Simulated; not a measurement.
Defect migration in 4H silicon carbide: C vacancy, neutral cell. The step: one C atom jumps into the vacancy from a nearby C site; the atom moves 3.13 Å along (-1.01, -1.01, 0.00) of the unit cell; the moving atom starts with neighbours 1 Si at 1.89, 3 Si at 1.90 Å and ends with 1 Si at 1.89, 3 Si at 1.90 Å. A PBE band (plane-wave PAW, the Γ point alone, 72 host sites, 87 SCF runs with any check of the saddle's order, static, no finite-size correction) gives a forward barrier of 3.08 eV. The saddle point's order was not checked. The charge state is imposed; whether it is stable for some Fermi level was not computed. Forms of the defect that were not tried may lie lower. The order of the sites in energy changes with the mesh.

Single points at the band's start and saddle point can refine it. Rough cost of one point, in units of the band's mean SCF on the same machine:

| Level | Cost of one point |
|---|---|
| PBE, a 2×2×2 k-point mesh shifted by half a step along c | about 7 |
| r2SCAN at 500 eV, the Γ point alone | about 4 |

Which of these move the barrier by more than 0.1 eV, and how far does each move it?

PBE, a 2×2×2 k-point mesh shifted by half a step along c: +0.49 eV; r2SCAN at 500 eV, the Γ point alone: +0.34 eV. Each functional is compared with PBE at the same k-points.

The program is a quantum-chemistry and plane-wave code.
